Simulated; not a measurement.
For cubic perovskite TlCdF₃, PBE (plane waves, PAW) gives:

```
Item                                 Result
-----------------------------  ------------
lattice parameter a                 4.489 Å
bulk modulus B0                    56.7 GPa
cohesive energy                3.26 eV/atom
band gap at the measured cell       3.79 eV
```

### Question
What does r²SCAN (plane waves, PAW) give for the same quantities?

### Answer

- lattice constant a: 4.409 Å (decreases by 1.8 %)
- bulk modulus: 69.7 GPa (grows by 23 %)
- cohesive energy: 3.41 eV/atom (rises by 0.15 eV/atom)
- band gap at the measured cell: 4.28 eV (goes up by 0.49 eV)

Changes are worked out from the printed values.

Unless a cell is named, each level is at its own relaxed cell (PBE 18.09, r²SCAN 17.14 Å³/atom).

Levels without +SOC leave out spin–orbit coupling, which shifts energies and cells of such heavy elements.

Spin–orbit coupling is included only where a level's name says +SOC; with heavier elements it mostly lowers gaps and can invert bands. Density-functional gaps are differences of (generalised) Kohn–Sham levels.

Caveats: the relaxation could not lower the start's symmetry, so the cell can be a saddle point above a distorted one (PBE, r²SCAN). The program's density-functional and Hartree–Fock values are scalar-relativistic unless marked +SOC, with PAW data made under PBE.
